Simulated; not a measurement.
silicon (0 0 1) on Si0.75Ge0.25, ordered (0 0 1) (film strained to the substrate, started from cuts of the bulks and a machine-learned relaxation)

A periodic stack without vacuum, silicon (0 0 1) on Si0.75Ge0.25, ordered (0 0 1) (film strained to the substrate, started from cuts of the bulks and a machine-learned relaxation): substrate slab Ge5Si17, film Si24, surface cells [[0, -1], [1, 0]] and [[0, -1], [2, 1]], film strained by +1.1 and +1.1 %, outermost planes Si/Si and Si/Si as cut, which need not be the usual terminations and can put a slab off its formula.

The start was prepared with a machine-learned potential, and the result is one local minimum, with the in-plane cell held and forces under 0.04 eV/Å; the film can end far from its bulk form.

Levels used, each named beside its values: PBE (plane waves to 420 eV, PAW); HSE06 (plane waves to 420 eV, PAW). Geometries and values that name no level are of the first. Spin–orbit coupling is left out; PBE gaps are too small against experiment. Its k-point mesh 4×4×1, Fermi–Dirac width 0.05 eV. HSE06 ran on meshes of its own (4×4×4, 3×3×3); its edges and gaps are taken over the mesh and over extra points off it, mostly where PBE has its edges.

* **interface area**: 30.6 Å²
* **period**: 32.04 Å
* **gaps between the outermost planes at the two interfaces**: 2.19 and 1.35 Å
* **Si–Si contacts across the interfaces within 1.22 times the sum of covalent radii**: 6, mean 2.38 Å
* **valence offset, film less substrate (PBE)**: -0.06 eV
* **valence offset, film less substrate (HSE06 edges on the PBE line-up)**: -0.06 eV
* **conduction offset (HSE06 edges on the PBE line-up)**: -0.01 eV
* **spin-polarised check at this geometry**: falls back to no moment

```
CELL_PARAMETERS angstrom
      5.53214     0.00000     0.07815
      0.00001     5.53278    -0.00005
     -0.45941     2.76559    32.03631
ATOMIC_POSITIONS crystal
  Ge 0.04001 0.92486 0.15051
  Si 0.53984 0.42487 0.15025
  Si 0.79465 0.24305 0.02081
  Si 0.28496 0.73624 0.02081
  Ge 0.54003 0.96806 0.06377
  Si 0.03988 0.46782 0.06434
  Si 0.29104 0.20197 0.10719
  Si 0.78888 0.69071 0.10723
  Ge 0.03959 0.83712 0.32591
  Si 0.53971 0.34001 0.32022
  Si 0.78938 0.16131 0.19353
  Si 0.29034 0.64510 0.19353
  Ge 0.53982 0.88195 0.23627
  Si 0.03987 0.38144 0.23709
  Si 0.28653 0.10900 0.27987
  Si 0.79309 0.61103 0.27986
  Si 0.78074 0.09086 0.36617
  Si 0.29894 0.54345 0.36616
  Ge 0.53974 0.79687 0.40712
  Si 0.04013 0.29409 0.41189
  Si 0.20327 0.93043 0.44859
  Si 0.87640 0.62114 0.44855
  Si 0.04128 0.72119 0.55763
  Si 0.54074 0.22342 0.55287
  Si 0.37263 0.89516 0.51708
  Si 0.70905 0.58793 0.51713
  Si 0.54090 0.68112 0.63760
  Si 0.04096 0.17858 0.64271
  Si 0.79918 0.96693 0.59789
  Si 0.28270 0.43495 0.59788
  Si 0.04077 0.63740 0.72504
  Si 0.54075 0.13779 0.72435
  Si 0.29375 0.90244 0.68239
  Si 0.78787 0.41481 0.68239
  Si 0.54058 0.59551 0.80901
  Si 0.04061 0.09520 0.80963
  Si 0.79164 0.86868 0.76700
  Si 0.28976 0.36409 0.76701
  Si 0.04027 0.55292 0.89423
  Si 0.54032 0.05318 0.89368
  Si 0.29031 0.82298 0.85164
  Si 0.79059 0.32519 0.85164
  Si 0.53981 0.51067 0.97873
  Si 0.03986 0.01088 0.97847
  Si 0.78884 0.78281 0.93628
  Si 0.29134 0.28068 0.93626
```
